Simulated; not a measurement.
**H interstitial in corundum**

Level of theory: PBE, PAW (plane waves to 420 eV). The supercell holds 120 host sites (2×2×1 repeats of the unit cell), with a 2×2×2 Γ-centred k-point sampling for the final energies. Site at the start: void with 3O nearest, no. 1. Energies of charged states are corrected for periodic images (point charge plus alignment at distant sites). Dielectric constants: PBE linear response of the host. Host gap at this level: 5.85 eV. These values are not converged in cell size to better than tenths of an eV. The semilocal functional narrows the gap, so deep levels can fall outside it. Spin–orbit coupling is left out. Each state is the lowest found from its start.

Formation energies E_f are given with the Fermi level at the valence-band maximum. Chemical conditions: Al-rich (Δμ(H) = -0.003 eV, bounded by AlH3 (R-3c); only phases computed here count, gases as isolated molecules at 0 K); O-rich (Δμ(H) = -1.25 eV, bounded by H2O molecule; only phases computed here count, gases as isolated molecules at 0 K). Reference phases: H: H2 molecule in a box.

The name describes the start; the neighbours show where the added atom ended.

```
charge         moment (μB)  point group  largest move off a lattice site (Å)                neighbours of the added atom at the end (Å)  image correction with alignment (eV)  E_f, Al-rich (eV)  E_f, O-rich (eV)
------  ------------------  -----------  -----------------------------------  ---------------------------------------------------------  ------------------------------------  -----------------  ----------------
+1      not spin-polarised           C1                                 0.18  O 1.01, O 1.72, Al 2.05, Al 2.13, O 2.17, O 2.32, Al 2.33                                  0.19              -1.23              0.02
0*                quenched           C1                                 0.18                   O 1.01, O 1.76, Al 2.07, Al 2.12, O 2.16                                     –                  –                 –
−1      not spin-polarised          C3i                                 0.28                                           Al 1.66, Al 1.66                                  0.13               7.19              8.44
```

* At this level the carrier isn't localised at the defect: at charge 0 electrons occupy the conduction band. Such a state is shallow or no state of the defect, and this cell gives it no level.

Point groups are those of the whole cell at tolerances of 0.03 and 0.1 Å ("near" where only the looser one holds); none is given for unsettled states.

Starting moments that weren't kept: charge 0 began with 1 μB and ended with 0.0.

No other site or start that was run ended lower by more than 0.1 eV.

Flagged in the runs: a host whose relaxation on this sampling wasn't shown to rest.
